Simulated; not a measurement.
Start of a relaxation of (Ru,Ir) alloy cell IrRu (hexagonal close-packed start), prepared with a machine-learned potential:

```yaml
crystal:
  lattice:
    - [0.00000, -4.75323, -4.35909]
    - [0.00000, 4.75527, -4.36130]
    - [5.48851, -0.00102, 4.36020]
  atoms:
    - { symbol: Ru, position: [0.59177, 0.42519, 0.25030] }
    - { symbol: Ru, position: [0.21096, 0.54474, 0.99964] }
    - { symbol: Ir, position: [0.70759, 0.03868, 0.00051] }
    - { symbol: Ru, position: [0.33760, 0.17170, 0.75210] }
    - { symbol: Ru, position: [0.45491, 0.78942, 0.50229] }
    - { symbol: Ir, position: [0.95789, 0.29088, 0.49698] }
    - { symbol: Ir, position: [0.07777, 0.91164, 0.24942] }
    - { symbol: Ir, position: [0.83207, 0.66454, 0.74877] }
    - { symbol: Ir, position: [0.53909, 0.20610, 0.49698] }
    - { symbol: Ir, position: [0.17165, 0.33778, 0.24942] }
    - { symbol: Ru, position: [0.65854, 0.82511, 0.25030] }
    - { symbol: Ir, position: [0.29292, 0.96183, 0.00051] }
    - { symbol: Ru, position: [0.41450, 0.58040, 0.75210] }
    - { symbol: Ir, position: [0.91670, 0.08423, 0.74877] }
    - { symbol: Ru, position: [0.04737, 0.71287, 0.50229] }
    - { symbol: Ru, position: [0.78868, 0.45490, 0.99964] }
```

These are r2SCAN (plane waves to 500 eV, PAW) values and carry that method's errors. No spin–orbit coupling; the runs are not spin-polarised. Its k-point mesh 6×6×6, Fermi–Dirac width 0.05 eV.

Held fixed: nothing of the cell; free forces relaxed under 0.03 eV/Å.

**Question.** What does it relax into, and how much energy is released?

**Answer.** The energy falls by 0.254 eV, and the end has space group C2, which the start had and the run cannot lower.

```yaml
crystal:
  lattice:
    - [0.00000, -4.71344, -4.32069]
    - [0.00000, 4.70952, -4.31640]
    - [5.44654, 0.00196, 4.31854]
  atoms:
    - { symbol: Ru, position: [0.58367, 0.41929, 0.24827] }
    - { symbol: Ru, position: [0.21166, 0.54203, 0.00169] }
    - { symbol: Ir, position: [0.70501, 0.04156, 0.99801] }
    - { symbol: Ru, position: [0.33509, 0.16835, 0.75154] }
    - { symbol: Ru, position: [0.45695, 0.79003, 0.49823] }
    - { symbol: Ir, position: [0.96000, 0.29368, 0.50208] }
    - { symbol: Ir, position: [0.08311, 0.91406, 0.25194] }
    - { symbol: Ir, position: [0.83146, 0.66546, 0.74824] }
    - { symbol: Ir, position: [0.54208, 0.20840, 0.50208] }
    - { symbol: Ir, position: [0.16883, 0.33788, 0.25194] }
    - { symbol: Ru, position: [0.66460, 0.82899, 0.24827] }
    - { symbol: Ir, position: [0.29300, 0.95645, 0.99801] }
    - { symbol: Ru, position: [0.41645, 0.58319, 0.75154] }
    - { symbol: Ir, position: [0.91678, 0.08278, 0.74824] }
    - { symbol: Ru, position: [0.04127, 0.70820, 0.49823] }
    - { symbol: Ru, position: [0.79004, 0.45967, 0.00169] }
```
